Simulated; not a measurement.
## KMgF3: pressure series

The parent structure is KMgF$_{3}$ in the cubic perovskite structure (space group Pm-3m, No. 221).

```
CELL_PARAMETERS angstrom
      3.99133     0.00000     0.00000
      0.00000     3.99133     0.00000
      0.00000     0.00000     3.99133
ATOMIC_POSITIONS crystal
  K  0.00000 0.00000 0.00000
  Mg 0.50000 0.50000 0.50000
  F  0.50000 0.00000 0.50000
  F  0.00000 0.50000 0.50000
  F  0.50000 0.50000 0.00000
```

Cell and atoms are relaxed at each pressure.

The values are results of PBEsol (plane waves to 420 eV, PAW, without spin-orbit coupling), not measurements.

| pressure (GPa) | band gap (eV) |
|---|---|
| -2 | 6.91 |
| -1 | 7.01 |
| 0 | 7.12 |
| 0.7 | 7.18 |
| 1.5 | 7.26 |
| 3 | ? |
| 5 | 7.57 |
| 7.5 | 7.77 |
| 10 | 7.96 |

Q: Fit E_g = E₀ + αP + βP² to the rows shown and predict the withheld row.

A: Least squares on the printed values gives E₀ = 7.11 eV, α = 98.5 meV/GPa, β = -1.4 meV/GPa² (largest residual 0.01 eV); this predicts 7.40 eV, and the run gives 7.40 eV, in agreement.

Load acts through the strain it causes; cell and atoms are relaxed under it. Whether these cells are dynamically stable was not tested. Competing high-pressure phases were not computed.

The program is a first-principles code.
